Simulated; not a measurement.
Take ZnO in the wurtzite structure (space group P6_3mc, No. 186; a = 3.230 Å, c = 5.215 Å) as the base. Axes: x lies along a and z along c of the hexagonal cell.

One thing is altered: uniaxial strain ε_yy = +2.12 %, all other strain components held at zero; the atoms relax in the strained cell.

Levels (PAW): PBEsol (420 eV, without spin-orbit coupling); r2SCAN (500 eV, without spin-orbit coupling).

The geometry is relaxed with PBEsol.

| Property | Result |
|---|---|
| PBEsol band gap | 0.66 eV |
| PBEsol pressure | -2.94 GPa |
| PBEsol width of the top valence band | 1.78 eV |

**Question.** How does going to r2SCAN change the band gap, pressure and width of the top valence band?

**Answer.** The band gap grows by 0.53 eV, from 0.66 eV to 1.19 eV; the pressure increases by 0.26 GPa to -2.68 GPa; the width of the top valence band remains 1.78 eV.

Single points use the geometry relaxed with PBEsol. Their cutoffs differ, which shifts pressures a little. No phonon test of stability was made.
